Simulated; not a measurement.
TiSi2, response to strain

Start from TiSi2 (space group Cmcm, No. 63).

```
CELL_PARAMETERS angstrom
      1.77307    -6.78170     0.00000
      1.77307     6.78170     0.00000
      0.00000     0.00000     3.57984
ATOMIC_POSITIONS crystal
  Si 0.94083 0.05917 0.75000
  Si 0.05917 0.94083 0.25000
  Si 0.25028 0.74972 0.75000
  Si 0.74972 0.25028 0.25000
  Ti 0.60319 0.39681 0.75000
  Ti 0.39681 0.60319 0.25000
```

Cartesian axes are those of the cell as printed.

Strains are applied to the cell and any free atomic positions relax; under biaxial strain the out-of-plane vector relaxes too; under stress the whole cell relaxes.

Levels (PAW): PBE (420 eV, scalar-relativistic without spin-orbit coupling); r2SCAN (500 eV, spin-orbit coupling left out).

The base cell above is that of PBE; each level relaxes its own structures.

```json
[
 {"case": "biaxial strain −2.91 %, plane normal [001], relaxed out of plane", "shortest interatomic distance, PBE": "2.407 Å", "shortest interatomic distance, r2SCAN": "2.383 Å"},
 {"case": "biaxial strain +1.24 %, plane normal [001], relaxed out of plane", "shortest interatomic distance, PBE": "2.405 Å", "shortest interatomic distance, r2SCAN": "2.380 Å"},
 {"case": "biaxial strain +1.67 %, plane normal [001], relaxed out of plane", "shortest interatomic distance, PBE": "2.406 Å", "shortest interatomic distance, r2SCAN": "2.381 Å"},
 {"case": "uniaxial strain ε_xx = −2.68 %", "shortest interatomic distance, PBE": "2.395 Å", "shortest interatomic distance, r2SCAN": "2.371 Å"},
 {"case": "uniaxial strain ε_yy = −0.46 %", "shortest interatomic distance, PBE": "2.403 Å", "shortest interatomic distance, r2SCAN": "2.379 Å"},
 {"case": "uniaxial strain ε_zz = +4.30 %", "shortest interatomic distance, PBE": "2.446 Å", "shortest interatomic distance, r2SCAN": "2.418 Å"},
 {"case": "tensor shear ε_yz = +0.42 %", "shortest interatomic distance, PBE": "2.397 Å", "shortest interatomic distance, r2SCAN": "2.373 Å"},
 {"case": "uniaxial stress, 2 GPa tension along z", "shortest interatomic distance, PBE": "2.410 Å", "shortest interatomic distance, r2SCAN": "2.385 Å"},
 {"case": "tensor shear ε_xy = −0.35 %", "shortest interatomic distance, PBE": "2.404 Å", "shortest interatomic distance, r2SCAN": "2.380 Å"},
 {"case": "strain tensor (xx, yy, zz, yz, xz, xy) = (+0.81, −0.36, −2.02, −1.18, +0.90, −0.59) %", "shortest interatomic distance, PBE": "2.370 Å", "shortest interatomic distance, r2SCAN": "2.348 Å"},
 {"case": "uniaxial stress, 1 GPa compression along z", "shortest interatomic distance, PBE": "2.401 Å", "shortest interatomic distance, r2SCAN": "2.377 Å"},
 {"case": "uniaxial stress, 1 GPa tension along x", "shortest interatomic distance, PBE": "2.404 Å", "shortest interatomic distance, r2SCAN": "2.380 Å"}
]
```

PBE lies above r2SCAN in every row, by 0.022 Å to 0.028 Å. Near ties aside, they put the cases in the same order.

Without a gap, meshes like the base's 14×14×13 leave anisotropic stresses uncertain by several tenths of a GPa, and small strain energies with them. Stability under load was not tested beyond the relaxation. All final runs are without spin polarisation.
